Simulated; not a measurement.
The parent structure is GaP in the zinc blende structure (space group F-43m, No. 216; a = 5.438 Å).

The other end (x = 1) is AsP in the zinc blende structure (space group F-43m, No. 216; a hypothetical phase, not in the database extracts checked): 23.89 Å³/atom, gap zero; this end may not be an ambient phase.

The values are results of PBEsol (PAW, spin-orbit coupling left out), not measurements.

As replaces a fraction x of Ga; each row is one arrangement (x, atoms in the cell, starting space group or random), fully relaxed.

One change was made to it. Results:

```tsv
quantity	base	after
mean first-shell distances	–	Ga–P 2.371 Å (end compound 2.355 Å), As–P 2.480 Å (end compound 2.494 Å)
band gap	1.45 eV	zero
mixing energy (to 0.01 eV only: unlike meshes or grids) (against an end that may be hypothetical)	–	+0.04 eV/atom
```

Task: What was done to the base?
(A) x(As) = 0.5, 4 atoms, P-4m2
(B) x(As) = 0.75, 8 atoms, P-4m2
(C) x(As) = 0.25, 8 atoms, Amm2
(D) x(As) = 0.5, 4 atoms, R3m

Result: C, x(As) = 0.25, 8 atoms, Amm2. For comparison, the mixing energy in the other runs: x(As) = 0.5, 4 atoms, P-4m2 gives 0.00 eV/atom; x(As) = 0.75, 8 atoms, P-4m2 gives -0.02 eV/atom; x(As) = 0.5, 4 atoms, R3m gives -0.02 eV/atom.

These are small ordered cells, not random alloys; other orderings at the same x differ. Whether these cells are dynamically stable was not tested. The final runs are not spin-polarised. Under x(As) = 0.5, 4 atoms, P-4m2, x(As) = 0.75, 8 atoms, P-4m2 and x(As) = 0.5, 4 atoms, R3m the cell changed shape so far that it is another structure. The cell at x(As) = 0.25 also relaxed far from the zinc blende shape, so its gap and mixing energy are those of a strongly distorted structure. A zero or small gap of Ga3AsP4 can be the functional's error rather than a property of the material.
